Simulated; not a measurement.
Consider W in the bcc (W type) structure (space group Im-3m, No. 229; relaxed with 0.1 eV smearing).

```
CELL_PARAMETERS angstrom
     -1.59197     1.59197     1.59197
      1.59197    -1.59197     1.59197
      1.59197     1.59197    -1.59197
ATOMIC_POSITIONS crystal
  W  0.00000 0.00000 0.00000
```

Cartesian axes are those of the cell as printed.

All numbers come from PBE (PAW; 420 eV plane waves; scalar-relativistic without spin-orbit coupling), earlier PAW set.

Perturbation: uniaxial stress, 5 GPa compression along z, with the cell and atoms free to relax against it.

Task: What happens to the mean lateral Poisson ratio?

Result: The mean lateral Poisson ratio is 0.28.

Task: What does the calculation give for the energy relative to the base after the change?

Result: The energy increases by 3.0 meV/atom.

Load acts through the strain it causes; cell and atoms are relaxed under it. Beyond what the load breaks, stability against distortions was not tested. All final runs are without spin polarisation.
